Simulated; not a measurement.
Consider a (001) superlattice of 3 double layers of AlAs and 7 of InAs (both in the zinc blende type), in-plane lattice that of InAs; the cell holds Al3As10In7.

All values below come from PBE (plane waves to 420 eV, PAW). No spin–orbit coupling; PBE gaps are too small against experiment. Its k-point mesh 7×7×1, Fermi–Dirac width 0.01 eV.

Predict its period and gap.

The period comes out as 29.47 Å and the in-plane lattice vector is 4.378 Å. The strain of bulk AlAs held on this lattice, in plane and along the normal comes out as +8.07 %, then -8.38 % and the PBE gap of the superlattice over the mesh and listed points off it is under 0.05 eV. This is no ordinary electron–hole gap: at Γ, PBE puts the s-like electron level of InAs below the top of the valence band, so the band order is inverted and the small gap lies between two levels of mostly As p character.
